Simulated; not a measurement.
**Response to strain in Co**

Start from Co in the hcp (Mg type) structure (space group P6_3/mmc, No. 194; ferromagnetic; relaxed with 0.1 eV smearing).

```
Co
1.0
    2.49355     0.00000     0.00000
   -1.24677     2.15948     0.00000
    0.00000     0.00000     4.03682
Co
2
Direct
  0.33333   0.66667   0.75000
  0.66667   0.33333   0.25000
```

Cartesian axes are those of the cell as printed.

Strains are applied to the cell and any free atomic positions relax; under biaxial strain the out-of-plane vector relaxes too; under stress the whole cell relaxes.

Level of theory: PBE (plane waves to 420 eV, PAW, without spin-orbit coupling).

Notes on the quantities. pressure: mean of the normal stresses, compression positive.

```csv
change,volume per atom,pressure,largest site moment,space group
base,10.87 Å³,0.0 GPa,1.69 μB,P6_3/mmc (No. 194)
"biaxial strain +1.66 %, plane normal [001], relaxed out of plane",11.13 Å³,-4.6 GPa,1.70 μB,P6_3/mmc (No. 194)
"biaxial strain +1.91 %, plane normal [001], relaxed out of plane",___,___,1.70 μB,P6_3/mmc (No. 194)
uniaxial strain ε_yy = −4.00 %,10.43 Å³,9.9 GPa,1.65 μB,Cmcm (No. 63)
uniaxial strain ε_yy = −2.00 %,10.65 Å³,4.6 GPa,1.67 μB,Cmcm (No. 63)
"uniaxial stress, 1 GPa compression along x",10.85 Å³,–,1.69 μB,Cmcm (No. 63)
tensor shear ε_xy = +0.62 %,10.87 Å³,0.0 GPa,1.69 μB,P2_1/m (No. 11)
tensor shear ε_xy = +0.27 %,10.87 Å³,0.0 GPa,1.69 μB,P2_1/m (No. 11)
```

Problem. Some entries are withheld; estimate them.

Solution. 
- biaxial strain +1.91 %, plane normal [001], relaxed out of plane, volume per atom: 11.17 Å³
- biaxial strain +1.91 %, plane normal [001], relaxed out of plane, pressure: -5.2 GPa

Other magnetic orders, which the real material may have, were not ruled out. Stability under load was not tested beyond the relaxation.

The program is an electronic-structure code.
